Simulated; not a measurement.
Stackings of AlN, each relaxed in full at PBE; most need not occur in nature. Hexagonality is the share of layers with hexagonal neighbours. Left out are stackings that lost their coordination or have a gap under 0.1 eV; one stacking stands for each hexagonality.

Levels used, each named beside its values: PBE (plane waves to 420 eV, PAW); HSE06 (plane waves to 420 eV, PAW). Geometries and values that name no level are of the first. Scalar-relativistic, without spin–orbit coupling; PBE gaps are too small against experiment. HSE06 ran on meshes of its own (6×6×6, 6×6×3); its edges and gaps are taken over the mesh and over extra points off it, mostly where PBE has its edges.

```tsv
polytype (h, c layers)	hexagonality (%)	PBE gap (eV)
3C (c)	0	3.31
6H (hcchcc)	33.30	3.80
5H (hccch)	40.00	3.69
12R (hcch)	50.00	3.88
9R (hch)	66.70	4.01
2H (hh)	100.0	4.03
```

**Question.** Does y = a + b x describe these rows, with x the second column and y the third?

**Answer.** Poorly. Fitted to all rows but the one at x = 33.30, it gives a = 3.395 and b = 0.00758 and misses them by 0.096 (root mean square), 13 % of their range.
